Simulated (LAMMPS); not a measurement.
Melts of Zr (hcp) cooled to 300 K at several rates.

Level of theory: classical MD, pair style eam/fs, file Zr_mm.eam.fs; code LAMMPS.

```tsv
cooling rate (K/s)	energy above the crystal	state	density	coordination number	rough cost
3e+12	0.100 eV/atom	glass	6.42 g/cm³ (one sample)	11.1 (counted to 3.78 Å)	24 core-minutes
1e+13	0.103 eV/atom	glass	6.42 g/cm³ (one sample)	11.0 (counted to 3.78 Å)	14 core-minutes
1e+14	0.105 eV/atom	glass	6.42 g/cm³ (one sample)	11.0 (counted to 3.78 Å)	6 core-minutes
```

Costs are rough and include melting and analysis.
